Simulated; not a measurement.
This concerns the energy of the reaction as written. Reaction: 3 C (graphite) + 3 Si (diamond) + H2O (gas) → cell A. A negative value means that the right-hand side lies lower.

Cell A: a slab of SiC (4H, P6₃mc) cut along (0001), 9 atoms, hexagonal cell of 3.07 Å (8.2 Å²), symmetry Cm within 0.02 Å, 8.8 Å thick under 16 Å of vacuum, in-plane vectors held at the crystal's; planes from bottom to top: HO | Si | C | Si | C | Si | C | H, its two faces unlike (dipole correction applied); added, foreign or displaced atoms, above the top plane and below the bottom plane: OH bound through O to 1 Si at 1.67 Å; H bound to 1 C at 1.10 Å; spin state with PBE: run without spin, k-point mesh 11×11×1.
```yaml
crystal:
  lattice:
    - [3.07225, 0.00000, 0.00000]
    - [-1.53612, 2.66064, 0.00000]
    - [0.00000, 0.00000, 24.97513]
  atoms:
    - { symbol: Si, position: [0.63999, 0.32615, 0.61060] }
    - { symbol: Si, position: [0.30362, 0.65358, 0.40951] }
    - { symbol: Si, position: [0.97325, 0.99269, 0.50962] }
    - { symbol: C, position: [0.63996, 0.32611, 0.53492] }
    - { symbol: C, position: [0.97176, 0.98978, 0.43402] }
    - { symbol: C, position: [0.97332, 0.99281, 0.63479] }
    - { symbol: O, position: [0.28054, 0.60792, 0.34298] }
    - { symbol: H, position: [0.97334, 0.99282, 0.67901] }
    - { symbol: H, position: [0.44331, 0.93628, 0.32550] }
```

Reference: C (graphite, P6₃/mmc), 4 atoms in the cell, k-point mesh 18×18×6 on the run's own vectors. Conventional cell: a = b = 2.4650 Å, c = 6.7411 Å, α = β = 90.00°, γ = 120.00°.

Reference: Si (diamond, Fd-3m), 2 atoms in the cell, k-point mesh 10×10×10 on the run's own vectors. Conventional cell: a = b = c = 5.421 Å, α = β = γ = 90.00°.

Reference: an isolated H2O molecule (singlet) in a box of 11 × 13 × 13 Å.

Plane-wave PAW calculations with the program, its PAW set soft_1, cutoff 420 eV, 500 eV for r2SCAN. The structures are at rest with PBE+D3(BJ), within the held lattices; other levels are single points on them. HSE06 runs on coarser k-point meshes, mended by the PBE difference between the two meshes. Some cells are metallic or hold partly filled levels, where a hybrid on a coarse mesh is less sure. Neutral cells; Fermi-Dirac smearing of at most 0.05 eV in the solids, energies taken to zero width. The lattices are those relaxed with PBE+D3(BJ), so at other levels the solids can be strained, which adds to the spread. A dispersion term (D3(BJ), or D4 for r2SCAN) was computed beside these levels and is taken off wherever the name lacks it. Space groups of crystals are read within 0.01 Å. No zero-point or thermal terms. The structures are the rest points that the relaxations reached, not proven lowest. Values are for these cell sizes. Cell A has symmetry Cm within 0.02 Å and got no random move, so less symmetric positions, which may lie lower, weren't tried.

Q: Estimate the value that PBE+D3(BJ) returns for this input.

A: -2.36 eV, for 3 C (graphite) + 3 Si (diamond) + H2O (gas) → cell A.

Q: List the value at the remaining levels and say how far they part.

A: 
```tsv
Method	value (eV)	less PBE+D3(BJ)
PBE	-2.17	0.19
r2SCAN	-2.87	-0.51
r2SCAN+D4	-2.92	-0.56
HSE06	-2.61	-0.25
```

The levels shown span 0.75 eV, from r2SCAN+D4 (-2.92) to PBE (-2.17).
